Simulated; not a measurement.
Cs2O2: pressure 3 GPa

Start from Cs2O2 (space group Immm, No. 71; a = 4.378 Å, b = 6.587 Å, c = 7.643 Å; a cell from a computed database, its experimental status unchecked; with O–O pairs, as in a peroxide).

The change: cell and atoms relaxed at a pressure of 3 GPa.

All numbers come from DFT with PBE, PAW potentials and a 420 eV plane-wave cutoff, spin-orbit coupling left out, earlier PAW set. Γ-centred 9×9×9 mesh, Fermi–Dirac width 0.05 eV.

The volume per atom falls by 2.93 Å³, from 27.55 Å³ to 24.62 Å³ and the density rises by 0.53 g/cm³ to 5.02 g/cm³. The shortest interatomic distance decreases by 0.009 Å to 1.499 Å and the band gap goes up by 0.23 eV (1.67 eV → 1.90 eV). The gap character remains indirect, Γ → k = (0.111, -0.111, 0.111) in the run's primitive reciprocal basis and the smallest direct gap increases by 0.232 eV, from 1.73 eV to 1.97 eV. The width of the top valence band rises by 0.163 eV (0.62 eV → 0.79 eV) and the electron mass becomes 0.55 mₑ along a, 0.65 mₑ along b, 0.50 mₑ along c (off the special points) (base: 0.59 mₑ along a, 0.77 mₑ along b, 0.50 mₑ along c (off the special points)). The hole mass goes from 2.8 mₑ along a, 1.7 mₑ along b, 1.4 mₑ along c (at Γ) to 2.2 mₑ along a, 1.3 mₑ along b, 0.94 mₑ along c (at Γ).

Final structure:

```yaml
crystal:
  lattice:
    - [-2.10056, 3.15944, 3.70971]
    - [2.10056, -3.15944, 3.70971]
    - [2.10056, 3.15944, -3.70971]
  atoms:
    - { symbol: Cs, position: [0.24976, 0.24976, 0.00000] }
    - { symbol: Cs, position: [0.75024, 0.75024, 0.00000] }
    - { symbol: O, position: [0.61864, 0.00000, 0.61864] }
    - { symbol: O, position: [0.38136, 0.00000, 0.38136] }
```

Load acts through the strain it causes; cell and atoms are relaxed under it. Effective masses come from finite differences of ±0.01 Å⁻¹. Stability against distortions was not tested.
